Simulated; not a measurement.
Consider Zr in the hcp (Mg type) structure (space group P6_3/mmc, No. 194; a = 3.144 Å, c = 5.093 Å; relaxed with 0.1 eV smearing). Axes: x lies along a and z along c of the hexagonal cell.

Calculations: LDA, PAW, 420 eV (without spin-orbit coupling).

Now apply this change: the cell is compressed by 3.00 % along x with no lateral relaxation, atoms relaxed at fixed cell.

**Question.** Predict the stress tensor and what it implies for the stiffness.

**Answer.** Stress of the strained cell less that of the base (GPa, compression positive):
```
    3.2     0.0     0.0
    0.0     2.9     0.0
    0.0     0.0     2.4
```

Then −Δσ_ii/ε with ε = -0.0300 gives secant stiffness values (not the small-strain elastic constants: nonlinear terms are large at this strain, where the atoms shift by about 0.1 Å within the cell): C11 ≈ 108 GPa, C12 ≈ 95 GPa and C13 ≈ 79 GPa.

As a check, the harmonic strain energy −½ V₀ Δσ:ε is 6.6 meV/atom; the computed energy rise is 7.3 meV/atom.

Stability against distortions was not tested. The final runs are not spin-polarised.
